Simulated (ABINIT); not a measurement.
ABINIT run on NaBr (I4mm, 2 atoms in the cell): self-consistent single point.

Computed with PBE, norm-conserving pseudopotentials (PseudoDojo nc-sr-05 PBE standard) (plane waves; ABINIT).

The change in words: 1 x 1 x 1 supercell, one Na atom moved by 0.02 angstrom along z. Reference geometry:
```
CELL_PARAMETERS angstrom
      0.00000     2.97008     2.97008
      2.97008     0.00000     2.97008
      2.97008     2.97008     0.00000
ATOMIC_POSITIONS crystal
  Na 0.00000 0.00000 0.00000
  Br 0.50000 0.50000 0.50000
```

Reference input (self-consistent single point, DFT, PBE, plane waves, norm-conserving pseudopotentials (PseudoDojo nc-sr-05 PBE standard)): pseudos = [Na.upf, Br.upf]; ecut = 44 Ha; ixc = 11; occopt = 3; tsmear = 0.00073499 Ha; ngkpt = 5 5 5; nshiftk = 1; shiftk = 0 0 0; potentials = PseudoDojo nc-sr-05 PBE standard; nband = 13; kptopt = 1; nstep = 50. This run's input differs from it in these lines:

```diff
@@ -13,3 +13,3 @@
 xred
-         0.0000000000    0.0000000000    0.0000000000
+         0.0033670000    0.0033670000    0.9966330000
          0.5000000000    0.5000000000    0.5000000000
```

Output (repeated stretches shortened):

```
--- !BeginCycle
solver: {iscf: 7, nstep: 50, nline: 4, wfoptalg: 0, }
tolerances: {tolvrs: 1.00E-12, }
...

     iter   Etot(hartree)      deltaE(h)  residm     vres2
 ETOT  1  -61.512493505313    -6.151E+01 1.505E-01 8.035E+01
 ETOT  2  -61.562802219998    -5.031E-02 2.818E-03 5.924E+00
 ETOT  3  -61.563380672236    -5.785E-04 3.637E-04 3.602E-01
 ETOT  4  -61.563403883023    -2.321E-05 1.617E-04 1.095E-01
 ETOT  5  -61.563411365602    -7.483E-06 1.734E-05 3.538E-03
   [... 2 lines left out ...]
 ETOT  8  -61.563411571785    -2.216E-11 9.235E-07 2.534E-08
 ETOT  9  -61.563411571788    -3.681E-12 9.638E-08 1.152E-10
 ETOT 10  -61.563411571790    -1.513E-12 8.381E-08 4.746E-12
 ETOT 11  -61.563411571787     2.835E-12 7.931E-09 3.162E-13
 At SCF step   11       vres2   =  3.16E-13 < tolvrs=  1.00E-12 =>converged.

 Cartesian components of stress tensor (hartree/bohr^3)
  sigma(1 1)= -3.58947511E-05  sigma(3 2)=  0.00000000E+00
  sigma(2 2)= -3.58947511E-05  sigma(3 1)=  0.00000000E+00
  sigma(3 3)= -3.62959604E-05  sigma(2 1)=  0.00000000E+00

 ----iterations are completed or convergence reached----

 reduced coordinates (array xred) for    2 atoms
       0.003367000000      0.003367000000      0.996633000000
       0.500000000000      0.500000000000      0.500000000000
 cartesian forces (eV/Angstrom) at end:
    1      0.00000000000000     0.00000000000000    -0.03133191317984
    2     -0.00000000000000    -0.00000000000000     0.03133191317984
 frms,max,avg= 1.8089489E-02 3.1331913E-02   0.000E+00  0.000E+00 -6.070E-03 e/A
   [... lines left out ...]
 Fermi (or HOMO) energy (hartree) =   0.06315   Average Vxc (hartree)=  -0.29755
 Fermi (or HOMO) energy (eV) =   1.71826   Average Vxc (eV)=  -8.09677
   [... lines left out ...]
total_energy        : -6.15634115717869E+01
total_energy_eV     : -1.67522562401106E+03
band_energy         : -9.57571007817752E+00
...

-Cartesian components of stress tensor (GPa)         [Pressure=  1.0600E+00 GPa]
- sigma(1 1)= -1.05605986E+00  sigma(3 2)=  0.00000000E+00
- sigma(2 2)= -1.05605986E+00  sigma(3 1)=  0.00000000E+00
- sigma(3 3)= -1.06786384E+00  sigma(2 1)=  0.00000000E+00

 Calculation completed.
```

The run converged in 11 iterations. Against the reference run the free energy is nearly the same (within 1 meV/atom), the pressure stays at 1.06 GPa, the largest force goes from 0.000 to 0.031 eV/Å and the gap on the mesh stays at 4.205 eV.

The starting cell has typed, rounded lattice constants, without a prior relaxation at this level. Its lattice was rescaled by up to half a per cent. For this run, on top of that: 1 x 1 x 1 supercell, one Na atom moved by 0.02 angstrom along z.
